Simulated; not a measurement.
## HgTe, element substitutions

Start from HgTe in the zinc blende structure (space group F-43m, No. 216; a = 6.6507 Å).

Each row replaces one element on all its sites; cell and atoms are relaxed.

Level of theory: PBE/PAW, spin-orbit coupling left out.

Candidates:
(a) Te → H
(b) Te → Sb
(c) Hg → Pd
(d) Hg → Au

Base values:

| Item | Value |
|---|---|
| Lattice parameter a | 12.568 bohr |

Question: Order them by lattice parameter a, lowest first.

Answer: (a) Te → H (9.493 bohr), (c) Hg → Pd (11.428 bohr), (d) Hg → Au (11.858 bohr), (b) Te → Sb (12.362 bohr)

Swap products start from the parent's structure and symmetry; they can be hypothetical, and stability was not tested. Run without spin polarisation: HgH (odd electron count), HgSb (odd electron count), PdTe and AuTe (odd electron count).
